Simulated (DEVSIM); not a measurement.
System: TiN/ZrO2/p-GaAs capacitor, at 350 K.

Layer 1 from the left is ZrO2, thickness (nm) 2.20. Layer 2 from the left is GaAs, thickness (nm) 13000, Na (cm⁻³) 2.6e15.

Metal gate on the left, work function 4.7 eV. Fixed charge at the semiconductor interface 1.2e10 cm⁻² (in units of +e); no interface traps.

The device is made up for the run: typed textbook-type constants, with dimensions and the other settings drawn at random. Values at 300 K; Nc and Nv go as T^1.5, mobilities as T to minus their exponent, the gap by Varshni's rule with the affinity fixed.

ZrO2: gap (eV) 5.7, affinity (eV) 2.6, permittivity 25. GaAs: gap (eV) 1.424, affinity (eV) 4.07, permittivity 12.9, Nc (cm⁻³) 4.7e17, Nv (cm⁻³) 9e18, Varshni α (eV/K) 0.000541, Varshni β (K) 204.

Model (solved in DEVSIM): 1D Poisson equation in equilibrium, Boltzmann statistics, complete ionisation; no quantum confinement or tunnelling. Metal contacts follow the ideal Schottky-Mott rule: no Fermi-level pinning, no interface dipoles.

Q: What does the simulation give for the minimum of the low-frequency capacitance, the flat-band voltage?

A: minimum of the low-frequency capacitance 0.0174 μF/cm²; flat-band voltage -0.52 V.
